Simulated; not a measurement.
## Effect of 5 layers on AgI

Consider AgI in the zinc blende structure (space group F-43m, No. 216; a = 6.6283 Å). Axes: x, y, z lie along the cube axes.

It is then changed as follows: a free-standing slab of 5 layers (10 atoms, 2 a layer) is cut normal to [110], with 15 Å of vacuum and the in-plane cell held at bulk.

Method: PBE (PAW; 420 eV plane waves; spin-orbit coupling left out). Settings: 7×5×1 k-points, 0.05 eV Fermi–Dirac smearing, for the changed cell.

- Layer's space group (with vacuum): Pmm2 (No. 25)
- Shortest interatomic distance: 2.774 Å (base 2.870 Å)
- Band gap: 1.73 eV (base 1.34 eV)
- Gap character: direct at Γ
- Valence-band top at Γ (three highest levels, from the VBM): 0.00, -0.10, -0.23 eV (base 0.00, 0.00, 0.00 eV)
- Excess energy per area of both faces (slab less bulk energy over the cell's area: twice a surface energy): 0.15 J/m²
- Thickness between the outermost nuclei: 9.68 Å
- Change of the spacing d12 from its bulk value of 2.343 Å: -13.6 %
- Change of the spacing d23 from its bulk value of 2.343 Å: +1.4 %

Cost of the whole job for the changed cell (relaxation, final SCF and bands): very roughly 11 core-minutes.

The excess energy carries the mismatch between the slab's and the bulk's meshes. Spin-orbit coupling, missing from the scalar runs, can matter with I. Stability against distortions was not tested. Labels are those of the standard path for the cell's own space group.
